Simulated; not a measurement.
# H interstitial (4H silicon carbide host)

These are PBE, PAW (plane waves to 420 eV) values and carry that method's errors. The supercell holds 96 host sites (3×2×1 repeats of an orthogonal cell twice the size of the primitive one), with a 2×2×2 shifted k-point sampling for the final energies. Site at the start: void with 4Si nearest. Charged cells carry a point-charge image correction with potential alignment at far atoms. Dielectric constants: PBE linear response of the host. Host gap at this level: 2.23 eV. A cell of this size leaves errors of a few tenths of an eV. PBE underestimates the host's gap, which shifts levels and can delocalise carriers. Spin–orbit coupling is left out. Each state is the lowest found from its start.

Formation energies E_f are given with the Fermi level at the valence-band maximum. Chemical conditions: C-rich (Δμ(H) = -0.32 eV, bounded by CH4 molecule; only phases computed here count, gases as isolated molecules at 0 K); Si-rich (Δμ(H) = -0.22 eV, bounded by CH4 molecule; only phases computed here count, gases as isolated molecules at 0 K). Reference phases: H: H2 molecule in a box.

The name describes the start; the neighbours show where the added atom ended.

| charge | moment (μB) | largest move off a lattice site (Å) | neighbours of the added atom at the end (Å) | image correction with alignment (eV) | E_f, C-rich (eV) | E_f, Si-rich (eV) |
|---|---|---|---|---|---|---|
| +1 | not spin-polarised | 0.13 | C 1.12, Si 1.88, Si 1.91, Si 2.15, C 2.16, C 2.19, C 2.43 | 0.21 | 1.45 | 1.35 |
| 0* | fractional | 0.16 | C 1.13, Si 1.85, Si 1.85, C 2.16, C 2.16, Si 2.29, Si 2.48 | – | – | – |
| −1 | not spin-polarised | 0.78 | C 1.09, Si 1.84, Si 2.37, Si 2.37, Si 2.38 | 0.13 | 5.40 | 5.30 |

* At this level the carrier isn't localised at the defect: at charge 0 electrons occupy the conduction band. Such a state is shallow or no state of the defect, and this cell gives it no level.

Starting moments that weren't kept: charge 0 began with 1 μB and ended with 0.2.

Not the lowest form: the same atoms on another site or from another start ended lower, by 1.59 eV at charge −1. At charge 0 another start also ended lower, with a full moment of 1 μB. The values above are those of this configuration alone.

Flagged in the runs: a host whose relaxation on this sampling wasn't shown to rest.
